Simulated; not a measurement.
The starting structures come from a database of crystals and need not be the phases stable at ambient conditions.

By LDA and PBEsol, the system below comes out a metal.

Data:

```xyz
2
Lattice="4.0262 0.0000 0.0000 0.0000 4.3018 0.0000 0.0000 2.1509 1.2418" Properties=species:S:1:pos:R:3 pbc="T T T"
Mn     1.0066     1.4339     0.0000
Mn     3.0197     2.8679     0.0000
```

Space group of this cell: P6_3/mmc, hcp (Mg type). The cell is taken as given; by PBEsol its mean pressure is -11.7 GPa.

The current runs along the normal of the first two printed vectors, the (110) plane. All runs by the program, plane waves and PAW, without spin polarization (magnetic order, which manganese can have, was not tried) or spin-orbit coupling; the base is PBEsol. G/A is the ballistic conductance per area, averaged over 0.1 eV about the Fermi level. Channels are counted on a coarse mesh across the current (24 × 22 wavevectors in the base), so differences of a few hundredths in G/A can be noise of the mesh.

```tsv
run	mean pressure (GPa)	G/A, both spins (10¹⁵ S/m²)
base	-11.7	1.43
all lengths scaled by 0.98	6.3	1.52
all lengths scaled by 1.02	-25.0	[?]
lda in place of pbesol	-19.6	[?]
lengths across the current scaled by 0.98, ions clamped	-0.2	[?]
lengths along the current scaled by 1.03, ions clamped	-18.6	1.41
```

Some entries are withheld; supply them.


- all lengths scaled by 1.02, G/A, both spins (10¹⁵ S/m²): 1.36
- lda in place of pbesol, G/A, both spins (10¹⁵ S/m²): 1.46
- lengths across the current scaled by 0.98, ions clamped, G/A, both spins (10¹⁵ S/m²): 1.49
